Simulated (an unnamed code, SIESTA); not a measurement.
A SIESTA input for a self-consistent single point of ScF3 (R-3c, 8 atoms in the cell) (DFT, GGA PBEsol+U, numerical atomic orbitals DZP, PseudoDojo PBEsol standard norm-conserving potentials (rewritten from UPF to PSML)):

```
# files in the folder: Sc.psml F.psml (PseudoDojo PBEsol standard)
SystemName  ScF3
SystemLabel scf3

NumberOfAtoms                8
NumberOfSpecies              2
%block ChemicalSpeciesLabel
  1 21 Sc
  2 9 F
%endblock ChemicalSpeciesLabel
LatticeConstant              1.0 Ang
%block LatticeVectors
     2.851410000    1.646262000    4.653357000
    -2.851410000    1.646262000    4.653357000
     0.000000000   -3.292525000    4.653357000
%endblock LatticeVectors
AtomicCoordinatesFormat      ScaledCartesian
%block AtomicCoordinatesAndAtomicSpecies
     0.000000000   -0.000000500    6.980035500  1
     0.000000000    0.000000000    0.000000000  1
     1.358924978   -0.938798142    8.143374750  2
    -1.358924978    0.938797142    5.816696250  2
     0.133560044    1.646261750    8.143374750  2
    -0.133560044   -1.646262750    5.816696250  2
    -1.492485022   -0.707465358    8.143374750  2
     1.492485022    0.707464358    5.816696250  2
%endblock AtomicCoordinatesAndAtomicSpecies

XC.functional                GGA
XC.authors                   PBEsol
PAO.BasisSize                DZP
PAO.EnergyShift              0.01 Ry
MeshCutoff                   400 Ry
%block kgrid.MonkhorstPack
    5   0   0  0.0
    0   5   0  0.0
    0   0   5  0.0
%endblock kgrid.MonkhorstPack
OccupationFunction           FD
ElectronicTemperature        10 K
DFTU.ProjectorGenerationMethod 2
DFTU.CutoffNorm              0.9
DFTU.FirstIteration          true
%block DFTU.proj
  Sc 1
  n=3 2
  1.00 0.00
  0.00 0.00
%endblock DFTU.proj

MaxSCFIterations             150
SCF.Mixer.Method             Pulay
SCF.Mixer.Weight             0.2
SCF.Mixer.History            8
SCF.DM.Tolerance             1.0E-05
Diag.ParallelOverK           true
WriteForces                  true
Charge.Mulliken              end
```

Translate this input to the unnamed code.

One input that does it (others would too):

Unnamed-code input:
```yaml
# ScF3
crystal:
  lattice:
    - [2.851410, 1.646262, 4.653357]
    - [-2.851410, 1.646262, 4.653357]
    - [0.000000, -3.292525, 4.653357]
  atoms:
    - { symbol: Sc, position: [0.500000, 0.500000, 0.500000] }
    - { symbol: Sc, position: [0.000000, 0.000000, 0.000000] }
    - { symbol: F, position: [0.726580, 0.250000, 0.773420] }
    - { symbol: F, position: [0.273420, 0.750000, 0.226580] }
    - { symbol: F, position: [0.773420, 0.726580, 0.250000] }
    - { symbol: F, position: [0.226580, 0.273420, 0.750000] }
    - { symbol: F, position: [0.250000, 0.773420, 0.726580] }
    - { symbol: F, position: [0.750000, 0.226580, 0.273420] }
kpoints:
  mp_grid:
    grid: [5, 5, 5]
hamiltonian:
  xc: pbesol
  pseudopotentials:
    paw: { folder: ./paw }
    kind: paw
  hubbard:
    sites:
      - { species: Sc, l: d, u_eff: 1.0 }
    projectors: ortho-atomic
scf:
  occupations:
    method: fixed
output:
  forces: true
  eigenvalues: true
  stress: true
```

Basis, cutoffs, solver keys and any potentials are the target program's own. This input uses DFT, PBEsol+U, plane waves, PAW files made with PBE.

The starting cell comes from a database of computed structures (which also holds hypothetical and non-ambient phases and stackings), without a prior relaxation at this level.
